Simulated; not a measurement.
Consider this model of liquid or glassy (it is in mid-quench) Ti₁₆Si₃₂. The frame is taken from the quench, at a set temperature of 1885 K (mean kinetic temperature of the ramp that ends there 2043 K), run with the CHGNet potential and a short-range wall. The volume is set by the preparation, not predicted. It is a model cell: composition and starting density were chosen by hand, and all elements were melted together. Levels lie close to the Fermi energy in this frame, and no moments were tried. The stretch lasted under a few ps.

```
CELL_PARAMETERS angstrom
      9.08108     0.00000     0.00000
      0.00000     9.08108     0.00000
      0.00000     0.00000     9.08108
ATOMIC_POSITIONS crystal
  Ti 0.23486 0.93304 0.38680
  Ti 0.66363 0.52054 0.61884
  Ti 0.94810 0.91636 0.18227
  Ti 0.54003 0.97077 0.86973
  Ti 0.49058 0.05528 0.55098
  Ti 0.79827 0.14380 0.89622
  Ti 0.05317 0.43216 0.05684
  Ti 0.31583 0.64266 0.69590
  Ti 0.61409 0.27812 0.40340
  Ti 0.39717 0.30946 0.67444
  Ti 0.52528 0.68341 0.00476
  Ti 0.02485 0.19781 0.41873
  Ti 0.81715 0.61328 0.07949
  Ti 0.22571 0.16128 0.15080
  Ti 0.98148 0.62465 0.65955
  Ti 0.55871 0.05487 0.22278
  Si 0.12139 0.71477 0.13867
  Si 0.67264 0.80289 0.25564
  Si 0.10674 0.45226 0.29884
  Si 0.65612 0.24856 0.71761
  Si 0.39869 0.48916 0.44430
  Si 0.99710 0.87368 0.49998
  Si 0.27727 0.87694 0.80189
  Si 0.45486 0.77487 0.54281
  Si 0.47261 0.20878 0.00325
  Si 0.43717 0.73558 0.27520
  Si 0.94752 0.19176 0.15418
  Si 0.83002 0.64317 0.39555
  Si 0.76260 0.88513 0.00229
  Si 0.96925 0.06924 0.69107
  Si 0.09724 0.99199 0.94172
  Si 0.85776 0.43477 0.85861
  Si 0.10484 0.38712 0.65523
  Si 0.30157 0.55843 0.94473
  Si 0.72313 0.83879 0.59540
  Si 0.32031 0.53419 0.17154
  Si 0.60223 0.44899 0.89860
  Si 0.72257 0.68063 0.82183
  Si 0.23911 0.29886 0.90437
  Si 0.06215 0.73562 0.86612
  Si 0.35087 0.92540 0.06310
  Si 0.62187 0.52429 0.21429
  Si 0.22033 0.13204 0.64003
  Si 0.77426 0.03368 0.38354
  Si 0.31565 0.20713 0.40260
  Si 0.69661 0.30096 0.15835
  Si 0.87158 0.38664 0.51671
  Si 0.15558 0.65143 0.45511
```

Level of theory: PBE, scalar-relativistic without spin-orbit coupling (plane waves to 420 eV, PAW). Sampling: one k-point at (1/4, 1/4, 1/4); Fermi-Dirac width 0.1 eV; no spin polarisation. One k-point is coarse where levels lie close to the Fermi energy, as here: forces can move by some tenths of an eV/Å on a denser mesh.

Q: What static pressure (without the ions' kinetic part) does the frame have on this sampling and cutoff?

A: 6.57 GPa

Q: Predict the force on each atom.

A: 
| atom | Fx | Fy | Fz |
|---|---|---|---|
| Ti1 | 1.44 | -1.01 | -0.87 |
| Ti2 | -1.18 | 0.44 | -0.98 |
| Ti3 | 0.45 | 0.58 | 1.81 |
| Ti4 | 0.32 | 0.10 | -2.27 |
| Ti5 | 1.00 | -1.49 | 0.97 |
| Ti6 | 1.41 | -0.54 | 3.71 |
| Ti7 | 0.16 | -0.34 | -2.56 |
| Ti8 | -1.92 | -3.53 | -0.29 |
| Ti9 | -0.39 | 1.59 | 2.04 |
| Ti10 | 0.90 | 2.57 | 0.47 |
| Ti11 | -0.03 | 1.60 | 1.54 |
| Ti12 | 0.19 | -1.32 | 0.37 |
| Ti13 | 2.46 | 0.77 | -0.19 |
| Ti14 | -0.30 | 0.46 | -0.78 |
| Ti15 | -3.36 | -0.38 | -1.16 |
| Ti16 | -1.46 | -0.37 | -1.11 |
| Si17 | -0.17 | -0.31 | 0.27 |
| Si18 | 1.62 | 0.76 | -0.37 |
| Si19 | -0.80 | -0.63 | 2.94 |
| Si20 | -0.36 | -0.25 | -2.28 |
| Si21 | 0.38 | 0.20 | 0.44 |
| Si22 | -1.33 | 0.33 | 0.05 |
| Si23 | 1.45 | 1.28 | -0.68 |
| Si24 | 1.54 | 1.20 | -1.78 |
| Si25 | 0.31 | 0.55 | -0.84 |
| Si26 | -1.61 | 1.57 | 0.71 |
| Si27 | -1.04 | 0.22 | -0.56 |
| Si28 | 0.28 | -0.21 | -0.33 |
| Si29 | -1.30 | -0.30 | -0.49 |
| Si30 | -0.21 | 0.18 | -0.35 |
| Si31 | -0.77 | 1.25 | 0.31 |
| Si32 | 0.57 | -0.48 | -1.42 |
| Si33 | 0.91 | -0.03 | 0.21 |
| Si34 | -1.79 | -0.46 | -3.40 |
| Si35 | -0.24 | 0.14 | -0.01 |
| Si36 | 0.95 | -1.02 | 2.72 |
| Si37 | -0.81 | -0.81 | 0.18 |
| Si38 | 0.97 | 1.29 | -0.02 |
| Si39 | -0.11 | -0.70 | -0.45 |
| Si40 | 0.83 | 0.34 | 2.33 |
| Si41 | -0.29 | -0.59 | 1.13 |
| Si42 | -1.85 | -0.12 | 2.41 |
| Si43 | -0.72 | -2.32 | -0.13 |
| Si44 | 0.25 | 0.29 | 1.34 |
| Si45 | 0.99 | 0.36 | -0.12 |
| Si46 | 1.95 | -1.61 | -2.21 |
| Si47 | -0.22 | 0.10 | -0.15 |
| Si48 | 0.91 | 0.64 | -0.15 |
(forces in eV/Å)
